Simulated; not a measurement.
Base system: Mg2Ge in the anti-fluorite structure (space group Fm-3m, No. 225; a = 6.421 Å). Axes: x, y, z lie along the cube axes.

Method: DFT with PBE, PAW potentials and a 420 eV plane-wave cutoff, scalar-relativistic without spin-orbit coupling.

Base values:

| Item | Value |
|---|---|
| Valence-band top at Γ | 0.00, 0.00, 0.00 eV |
| Pressure | 0.00 GPa |
| Electron mass | 0.55 mₑ along k, 0.19 mₑ across (at X) |
| Volume per atom | 22.06 Å³ |

Now apply this change: biaxial strain +0.45 %, plane normal [001], relaxed out of plane (Cartesian); in-plane vectors clamped, the third vector and the atoms free.

Problem. What does the calculation give for the valence-band top at Γ, energy relative to the base, pressure, electron mass and volume per atom after the change?

Solution. The valence-band top at Γ (three highest levels, from the VBM) goes from 0.00, 0.00, 0.00 eV to 0.00, -0.03, -0.03 eV; the energy increases by 0.3 meV/atom; the pressure (mean of the normal stresses, compression positive) goes from zero to -0.35 GPa; the electron mass goes from 0.55 mₑ along k, 0.19 mₑ across (at X) to 0.54 mₑ along k, 0.19 mₑ across (at X); the volume per atom increases by 0.16 Å³, from 22.06 Å³ to 22.22 Å³.

The levels and masses belong to the bands next to the band gap. Effective masses come from finite differences of ±0.01 Å⁻¹. Along k means along the line from Γ to the band edge. Whether these cells are dynamically stable was not tested.
